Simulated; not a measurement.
## Ru on a W site (middle of the slab) in a 3x3 cell of the 1x1 (110) surface of bcc W

All values below come from PBE (plane waves to 420 eV, PAW).

Model: 36-atom slab, 6.6 Å thick at the start (thin: gaps and levels are the slab's own), 4x4x1 mesh, Fermi-Dirac 0.1 eV, dipole correction, 9 atoms held, the rest relaxed; symmetry of the start imposed; no spin, no spin-orbit, no U.

The formation energy against hcp Ru, bcc W is 0.78 eV, the work function of the top face is 4.82 eV and the change of the work function is 0.005 eV. The change of the step from the bottom to the top vacuum level, against the clean slab is -0.040 eV and the energy released by relaxation is 0.030 eV. The largest move of any atom is 0.04 Å, that of the Ru atom itself.
